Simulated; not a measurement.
Consider SnTe in the rock salt structure (space group Fm-3m, No. 225; a = 6.409 Å). Axes: x, y, z lie along the cube axes.

Calculations: DFT with PBE, PAW potentials and a 420 eV plane-wave cutoff, spin-orbit coupling left out, earlier PAW set.

Base values:

```
Quantity                        Result
-----------------------------  -------
Pressure                       0.0 GPa
Band gap                       0.05 eV
Shortest interatomic distance  3.205 Å
```

Modification: biaxial strain −4.05 %, plane normal [110], relaxed out of plane (Cartesian); in-plane vectors clamped, the third vector and the atoms free.

**Question.** What does the calculation give for the energy relative to the base after the change?

**Answer.** The energy goes up by 32 meV/atom.

**Question.** What happens to the pressure?

**Answer.** The pressure (mean of the normal stresses, compression positive) goes from zero to 2.7 GPa.

**Question.** Estimate the effect on the band gap.

**Answer.** The band gap becomes zero (base: 0.05 eV).

**Question.** Estimate the effect on the shortest interatomic distance.

**Answer.** The shortest interatomic distance shrinks by 0.130 Å (3.205 Å → 3.075 Å).

Spin-orbit coupling, missing from the scalar runs, can matter with Te. Stability against distortions was not tested. The final runs are not spin-polarised. A zero or small gap of SnTe can be the functional's error rather than a property of the material.
